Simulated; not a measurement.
A 85-atom cell of N interstitial started as a split pair with N in beta Si3N4, charge +1, off equilibrium (a step of a relaxation). Level of theory: PBE, PAW (plane waves to 420 eV). 2×2×2 shifted k-points, no spin polarisation. The relaxation began from the geometry relaxed at the charge before, with small random moves. Other starts of this defect can end lower.

```
85
Lattice="7.664 0.000 0.000 0.000 13.274 0.000 0.000 0.000 8.780" Properties=species:S:1:pos:R:3 pbc="T T T"
Si     0.031     2.756     0.468
Si     1.389     5.455     0.693
Si     1.604     8.170     2.182
Si     2.229    11.750     0.751
Si     2.840     1.056     2.268
Si     3.613     3.936     2.172
Si     4.047     9.335     0.726
Si     5.218    12.112     0.728
Si     5.565     1.560     2.166
Si     6.016     5.154     0.712
Si     6.282     7.801     2.197
Si     7.460    10.580     2.201
N     -0.064     4.460     0.627
N      0.000     8.850     2.192
N      1.390    11.279     2.211
N      1.413     6.428     2.179
N      2.431     0.227     0.744
N      2.456     8.618     0.727
N      2.780     4.397     0.773
N      4.001     2.224     2.180
N      3.831    11.059     0.743
N      4.862     8.814     2.187
N      5.217     4.689     2.179
N      5.262    13.080     2.192
N      6.235     6.875     0.725
N      6.167     2.007     0.578
N      6.641    11.089     0.733
Si     0.212     2.719     3.664
Si     1.414     5.460     3.679
Si     1.607     8.164     5.114
Si     2.255    11.694     3.682
Si     2.374     1.161     5.138
Si     3.611     3.947     5.122
Si     4.060     9.305     3.651
Si     5.224    12.106     3.658
Si     5.388     1.520     5.116
Si     6.071     5.099     3.651
Si     6.279     7.794     5.123
Si     7.454    10.577     5.132
N      0.008     4.418     3.688
N     -0.003     8.846     5.118
N      0.956     2.126     5.136
N      1.390    11.276     5.139
N      1.406     6.434     5.118
N      2.505     0.137     3.701
N      2.447     8.617     3.652
N      2.850     4.462     3.645
N      3.788     2.210     5.107
N      3.851    11.027     3.653
N      4.864     8.815     5.122
N      5.218     4.651     5.115
N      5.242    13.053     5.132
N      6.261     6.846     3.652
N      6.300     2.001     3.727
N      6.642    11.089     3.668
Si     0.147     2.671     6.550
Si     1.369     5.465     6.576
Si     1.605     8.164     8.041
Si     2.233    11.737     6.601
Si     2.350     1.165     8.048
Si     3.586     3.943     8.037
Si     4.047     9.321     6.582
Si     5.214    12.101     6.583
Si     5.333     1.520     7.999
Si     6.037     5.111     6.574
Si     6.273     7.810     8.037
Si     7.449    10.581     8.057
N     -0.032     4.415     6.571
N      0.004     8.856     8.049
N      1.006     2.201     8.007
N      1.378    11.299     8.071
N      1.423     6.430     8.033
N      2.394     0.189     6.618
N      2.449     8.618     6.584
N      2.789     4.459     6.573
N      3.752     2.220     8.025
N      3.829    11.044     6.578
N      4.856     8.834     8.045
N      5.167     4.679     8.040
N      5.216    13.052     8.034
N      6.245     6.841     6.581
N      6.203     2.000     6.582
N      6.639    11.078     6.592
N      1.625     2.263     2.675
N      0.463     2.125     1.983
```

Which atoms (counted from 1) feel the largest forces, and how much energy is released by the end of this relaxation?


```json
[
 {"atom": "N85", "Fx": "1.85", "Fy": "1.17", "Fz": "1.07", "size (eV/Å)": "2.44"},
 {"atom": "N84", "Fx": "-1.69", "Fy": "-0.77", "Fz": "-1.45", "size (eV/Å)": "2.35"},
 {"atom": "Si5", "Fx": "-0.69", "Fy": "-1.40", "Fz": "-0.95", "size (eV/Å)": "1.82"},
 {"atom": "Si6", "Fx": "1.49", "Fy": "-0.14", "Fz": "0.86", "size (eV/Å)": "1.72"},
 {"atom": "N26", "Fx": "0.68", "Fy": "0.30", "Fz": "1.55", "size (eV/Å)": "1.72"}
]
```
Relaxation lowers the energy by 1.12 eV.
